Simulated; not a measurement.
The starting structures come from a database of crystals and need not be the phases stable at ambient conditions.

 Where the default PAW files enter, the runs use the earlier of the program's two default sets.

Evanescent states of SrHfO3 (I4/mcm, not sure to be the ambient phase, 10 atoms a cell, 13.6 Å³ an atom) along the normal of (100)

The numbers are results of PBEsol (plane waves, PAW), not measurements.

No gap correction and no spin-orbit coupling.

Energies count from the valence-band top; κ is the least over a 6×4 mesh across the current.

| E (eV) | κ (1/Å) | where |
|---|---|---|
| 0.10 | 0.098 | Γ |
| 0.28 | 0.156 | Γ |
| 0.47 | 0.193 | Γ |
| 0.67 | 0.221 | Γ |
| 0.85 | 0.242 | Γ |
| 1.04 | (withheld) | Γ |
| 1.24 | (withheld) | Γ |
| 1.43 | (withheld) | Γ |
| 1.61 | (withheld) | Γ |
| 1.80 | (withheld) | Γ |
| 2.00 | (withheld) | Γ |
| 2.19 | (withheld) | Γ |
| 2.38 | (withheld) | Γ |
| 2.56 | (withheld) | Γ |
| 2.75 | (withheld) | Γ |
| 2.94 | (withheld) | Γ |
| 3.13 | 0.289 | Γ |
| 3.33 | 0.277 | Γ |
| 3.52 | 0.261 | Γ |
| 3.71 | 0.240 | Γ |
| 3.90 | 0.175 | Γ |

Some entries are withheld; supply them.


- 1.04, κ (1/Å): 0.260
- 1.24, κ (1/Å): 0.274
- 1.43, κ (1/Å): 0.285
- 1.61, κ (1/Å): 0.294
- 1.80, κ (1/Å): 0.301
- 2.00, κ (1/Å): 0.305
- 2.19, κ (1/Å): 0.308
- 2.38, κ (1/Å): 0.309
- 2.56, κ (1/Å): 0.307
- 2.75, κ (1/Å): 0.304
- 2.94, κ (1/Å): 0.298
